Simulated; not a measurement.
A user runs the program on a (100) slab of FeO (cut from a parent of space group no. 225; 8 atoms in the cell) and asks whether the run is sound. The aim is a self-consistent single point with DFT, PBE, plane waves, default PAW files.

Cell that was meant: a = 3.0399 Å, b = 4.2991 Å, c = 16.3936 Å, α = 90.00°, β = 90.00°, γ = 135.00°.

Part of the input:

Input:
```yaml
    kind: paw
magnetization:
  spin_polarized: true
efield:
  axis: 1
  dipole_correction: true
scf:
  occupations:
    method: gaussian
[...]
output:
  forces: true
  eigenvalues: true
```

Output, abridged:

```
WARN dft: RAYON_NUM_THREADS=1 ignored (pool sized by the plan → 1); use --threads N
Pseudopotentials: kind: paw
   [... lines left out ...]
Bands: 63, of which v1, the nominal top of the filled ones, is band 44 counted from 1 (43 counted from 0)
Symmetry: 4 space group operations
k-points: 36 of 121 (time reversal used)
Initial density: superposition of atomic densities (neutral atoms: chi_scale 0, normalization atom)
Starting moments: Σ|m| = 16 μB on 4 of 8 sites
Initial wavefunctions: pseudopotential atomic-orbital guess
Eigensolver: davidson
Functional: x = pbe(κ = 0.804, μ = 0.2195149727645171), c = pbe(β = 0.06672455060314922)
SCF iter   1: F=—  HF=-20191.641326 eV  |F-HF|=—  |Δ(HF+E_count)|=         —  Δρ=6.25e-2 (↑6.25e-2 ↓5.24e-2)  dr2=2.03e1  dr2_m=6.24e-1  M=16.149 μB ∫|m|=16.158 μB  β_m=1.00  ethr=3.10e-3  p=0.000 e·Å  D=1.71e-14 V/Å  ΔV_dip=-0.00 eV  [...]
Mixer restart at iter 1: flushing history
all-band conjugate gradients solve this SCF's bands
efield: sawtooth ramp at fractional position 0.4500 (placed from the atoms, in the widest stretch of the axis that holds none …
   [... lines left out ...]
WARN: efield: at this solve's end the planar-averaged density reaches 1.46e0 e/Å³ inside the ramp window [0.9848, 0.0152] (bound 1e-5 e/Å³) …
SCF 1 converged in 12 iterations: F = -20187.702891 eV  dr2 = 1.50e-8
WARN: an SCF from antiferromagnetic starting moments (-4.00, -4.00, 4.00, 4.00, 0.00, 0.00, 0.00, 0.00 Bohr magnetons, atom by atom) was not made, by what the …
   [... lines left out ...]
Absolute magnetization: 16.0669 μB (∫|ρ↑−ρ↓|, with the PAW one-centre terms)
Free energy (F): -20187.702891 eV
Fermi energy:    6.217706 eV
Levels:          The Fermi level and band energies are counted from a zero that moves with the ramp; work functions are not
   [... lines left out ...]
  atom   3  Fe     0.00000014     0.00000014    -0.72074070
  atom   4  Fe    -0.00000008    -0.00000008     0.47381634
  atom   5  O     -0.00000009    -0.00000009    -0.58917892
  atom   6  O     -0.00000008    -0.00000008    -0.00389610
  atom   7  O     -0.00000008    -0.00000008     0.00389610
  atom   8  O     -0.00000009    -0.00000009     0.58917892
```

Q: Is anything amiss in this input, and did it matter?

A: The results can be used. The input holds a dipole correction along a periodic direction, which can do harm: the correction puts a jump of the potential into the vacuum, so its axis must be the surface normal. Here it did none. The run converged in 12 iterations, and against the sound input the free energy is nearly the same (-20187.703 against -20187.717 eV, on slightly different PAW files), the largest force is 0.721 against 0.717 eV/Å and the size of the net moment stays at 2.00 μB/atom.

An input that runs soundly differs in these lines (not the only fix; some lines may just follow from the change or write a value another way):
```diff
-efield:
-  axis: 1
-  dipole_correction: true
+  stress: true
```

With that input, the run converged in 13 iterations: free energy E − TS (on the zero of these files) -20187.717 eV; Fermi level (on the code's own zero) 6.17 eV; pressure averaged over the cell with its vacuum -2.54 GPa; largest force (vector length) 0.717 eV/Å; size of the cell's spin moment 16.02 μB (DFT, PBE, plane waves, PAW files).

On the sound input: the starting cell comes from a database of computed structures (which also holds hypothetical and non-ambient phases and stackings), without a prior relaxation at this level. The slab is cut from that crystal, and its faces are unrelaxed. Its lattice was rescaled in the plane by a random factor within 2.5 % of one. The magnetic order is ferromagnetic, as in the typed start, whereas bulk FeO is antiferromagnetic in its ground state; other orders were not tried.

These are the values that this program gave, and no reference: magnetic slabs can end in a higher state.
